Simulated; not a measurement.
Take KNbO3 in the cubic perovskite structure (space group Pm-3m, No. 221; a = 3.9865 Å) as the base.

The values are results of an electronic-structure code, PBEsol, PAW, cutoff 420 eV, scalar-relativistic without spin-orbit coupling, not measurements.

Carriers are added at fixed cell with a uniform background; the Fermi–Dirac width is that of 300 K.

One change was made to it. Results:

| quantity | base | after |
|---|---|---|
| gap between the host's bands | 1.53 eV | 1.91 eV |
| Fermi level relative to the doped band's edge (positive inside the band; to 0.05 eV) | – | +0.80 eV |
| gap character | indirect, R → Γ | indirect, R → Γ |

Q: Name the change that was made.
A. electrons 5.0×10^21 cm⁻³
B. holes 7.0×10^21 cm⁻³
C. electrons 7.0×10^21 cm⁻³

A: C, electrons 7.0×10^21 cm⁻³. For comparison, the Fermi level from band edge in the other runs: holes 7.0×10^21 cm⁻³ gives +0.20 eV; electrons 5.0×10^21 cm⁻³ gives +0.50 eV.

Charged cell with a jellium background: band edges are those of the host's band count, energies are not comparable with the neutral cell, and many-body gap narrowing is missing. No phonon test of stability was made. Many cubic perovskites are stable only at high temperature; tilts and polar distortions were not tested. This is not the structure that KNbO3 has at room temperature and ambient pressure.
